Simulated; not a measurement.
```xyz
12
Lattice="4.2721 0.0000 0.0000 -2.1361 3.6997 0.0000 0.0000 0.0000 41.9862" Properties=species:S:1:pos:R:3 pbc="T T T"
Sr     0.0000     0.0000     0.0000
Sr     0.0000     2.4665     3.4988
Sr     0.0000     0.0000     6.9977
Sr     0.0000     2.4665    10.4965
Sr     0.0000     0.0000    13.9954
Sr     0.0000     2.4665    17.4942
Sr     0.0000     0.0000    20.9931
Sr     0.0000     4.9330    24.4919
Sr     0.0000     0.0000    27.9908
Sr     0.0000     4.9330    31.4896
Sr     0.0000     0.0000    34.9885
Sr     0.0000     4.9330    38.4873
```

These are PBE (plane waves to 420 eV, PAW) values and carry that method's errors. Scalar-relativistic, without spin–orbit coupling. Its k-point mesh 27×27×4, Fermi–Dirac width 0.1 eV.

Problem. This stack holds a planar fault. Which, and at what energy?

Solution. 2 × I1 fault in 2H of Sr (in a parent form that need not be the stable one), layers chhhhhchhhhh; about -4 mJ/m² each.
